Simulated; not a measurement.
Start of a relaxation of hcp Ti (0 0 1) on Si0.875Ge0.125, ordered (1 1 1), Ga on 2 of 4 substrate sites at each interface (film strained to the substrate, started from cuts of the bulks and a machine-learned relaxation; slabs Ga4Si32Ge4 and Ti28, which can lie off the formulas), prepared with a machine-learned potential:

```xyz
68
Lattice="7.7787 0.0000 -0.0180 -3.8893 6.7365 0.0240 -3.6288 2.8684 25.5124" Properties=species:S:1:pos:R:3 pbc="T T T"
Ga     0.1406     1.7481     0.8306
Ga     1.7022     4.4282     0.8217
Si    -0.0991     1.4593     3.2217
Si     1.7984     4.8552     3.2000
Si     2.8371     2.0239     0.7922
Si    -1.4559     4.5773     0.6854
Si     3.6963     1.4782     2.9712
Si    -1.9415     4.8309     3.0095
Ge     3.8299     3.7156     3.8672
Si    -2.0258     7.0434     3.9047
Si     3.8218     3.6944     6.2931
Si    -2.0387     7.0736     6.2884
Si    -0.0975     3.7004     3.9847
Si     1.7865     7.1159     3.8236
Si    -0.0783     3.6676     6.3302
Si     1.8849     7.0909     6.2380
Ge    -0.0622     5.9526     7.1021
Si    -2.0283     2.5666     7.0952
Si    -0.0557     5.9337     9.5145
Si    -2.0315     2.5710     9.4687
Si    -3.9687     5.9405     7.0806
Si     1.8858     2.5681     7.0869
Si    -3.9504     5.9039     9.4666
Si     1.9131     2.5746     9.4657
Ge    -0.0614     1.4379    10.2568
Si     1.8907     4.8050    10.2692
Si    -0.0724     1.4314    12.6730
Si     1.8481     4.8030    12.6436
Si     3.8348     1.4384    10.2779
Si    -2.0013     4.8006    10.2701
Si     3.8358     1.4069    12.6667
Si    -1.9384     4.7875    12.6435
Ge     3.8465     3.6816    13.4827
Si    -2.0093     7.0250    13.3936
Ga     3.7148     4.8994    15.6730
Ga    -2.5439     7.2260    15.7797
Si    -0.0398     3.6508    13.5209
Si     1.8780     7.0341    13.4786
Si    -0.0026     3.2207    15.8594
Si     2.0209     6.9443    15.8650
Ti    -1.5930     4.8532    17.1847
Ti     1.3503     4.9568    17.3007
Ti     1.2915     2.1442    17.8144
Ti     3.7785     3.3920    17.8092
Ti    -4.0230     6.3864    17.9028
Ti    -0.2098     7.3278    17.3275
Ti    -5.4381     8.8060    17.6239
Ti    -2.4138     3.3059    19.9716
Ti     0.1832     4.1298    19.5288
Ti    -4.0975     8.1423    20.1511
Ti     2.8802     2.0224    20.0298
Ti     2.9017     4.8170    19.9972
Ti    -1.7724     6.1819    19.5998
Ti     1.1305     6.9898    19.5999
Ti    -1.1478     4.1846    22.1111
Ti     1.1924     5.6418    22.1142
Ti     1.2420     2.8351    22.0680
Ti     3.9254     3.6427    22.5472
Ti    -3.4762     6.3678    21.9276
Ti    -0.8458     7.5345    22.5298
Ti    -5.7759     8.1929    22.5661
Ti    -2.0035     2.8685    24.8788
Ti     0.5605     4.1294    24.3361
Ti    -3.4856     8.0926    24.2735
Ti    -0.9705     9.3865    24.8102
Ti    -4.8774     5.6221    24.3365
Ti    -2.0324     5.6427    24.1867
Ti     0.4735     6.9489    24.8990
```

Method: PBE (plane waves to 420 eV, PAW). Spin–orbit coupling is left out; the runs are not spin-polarised. Its k-point mesh 4×4×1, Fermi–Dirac width 0.05 eV.

Held fixed: cell quantities a, b, gamma; free forces relaxed under 0.04 eV/Å.

Q: What does it relax into, and how much energy is released?

A: The energy falls by 2.405 eV, and the end has space group P1.

```xyz
68
Lattice="7.7785 -0.0004 0.0542 -3.8894 6.7364 0.0361 -3.3913 3.0499 25.9697" Properties=species:S:1:pos:R:3 pbc="T T T"
Ga     0.6257     1.8100     1.0370
Ga     1.5801     4.5049     1.0639
Si    -0.0698     1.7608     3.3232
Si     1.8058     5.1174     3.3664
Si     3.3319     2.3485     0.9958
Si    -1.9083     5.0858     0.8902
Si     3.7447     1.7856     3.2650
Si    -1.9765     5.1363     3.2617
Ge     3.8057     4.0321     4.1444
Si    -2.0392     7.3552     4.1333
Si     3.7845     3.9860     6.5497
Si    -2.0653     7.3416     6.4963
Si    -0.1000     3.9796     4.1679
Si     1.8228     7.3847     4.0434
Si    -0.1230     3.9365     6.5276
Si     1.8431     7.3666     6.4604
Ge    -0.1084     6.2155     7.3046
Si    -2.0790     2.8355     7.2635
Si    -0.1345     6.1965     9.7141
Si    -2.1205     2.8403     9.6286
Si    -4.0129     6.2280     7.2579
Si     1.8409     2.8305     7.2790
Si    -4.0172     6.1671     9.6416
Si     1.8509     2.8121     9.6519
Ge    -0.1561     1.7059    10.3975
Si     1.8027     5.0482    10.4216
Si    -0.1580     1.6751    12.7959
Si     1.7885     5.0194    12.7705
Si     3.7655     1.6830    10.5105
Si    -2.0750     5.0574    10.4839
Si     3.7603     1.6231    12.9006
Si    -2.0544     5.0314    12.8913
Ge     3.7255     3.9054    13.6627
Si    -2.1273     7.2824    13.5979
Ga     3.1697     4.3290    16.0031
Ga    -2.5669     7.9229    15.8669
Si    -0.1020     3.8909    13.6787
Si     1.8354     7.2105    13.6772
Si     0.3662     3.6633    16.0190
Si     2.0848     6.8277    16.0142
Ti    -0.9707     4.4453    18.0871
Ti     1.7399     5.2847    17.9923
Ti     1.4509     2.4974    18.0239
Ti     4.1854     3.3596    18.2435
Ti    -3.3009     6.2972    17.9244
Ti    -0.2776     7.3256    17.8599
Ti    -5.1906     8.3690    17.9607
Ti    -1.9359     3.0674    20.3324
Ti     0.7719     4.0488    20.2799
Ti    -3.6770     7.8832    20.2709
Ti     3.0026     2.0520    20.2923
Ti     3.5435     5.0251    20.2773
Ti    -1.4551     6.0321    20.1795
Ti     1.3175     6.9788    20.2041
Ti    -0.8792     4.3444    22.6847
Ti     1.8643     5.3214    22.6773
Ti     1.2985     2.4300    22.6343
Ti     4.1372     3.4049    22.6838
Ti    -3.0624     6.2893    22.6066
Ti    -0.3219     7.1915    22.6572
Ti    -5.3489     8.1487    22.6869
Ti    -1.9988     3.0681    24.9087
Ti     0.7637     3.9292    24.9121
Ti    -3.6336     7.8112    24.9079
Ti    -0.8616     8.8404    24.8269
Ti    -4.2736     5.0239    24.7861
Ti    -1.4992     5.9186    24.9370
Ti     1.2447     6.8654    24.9984
```
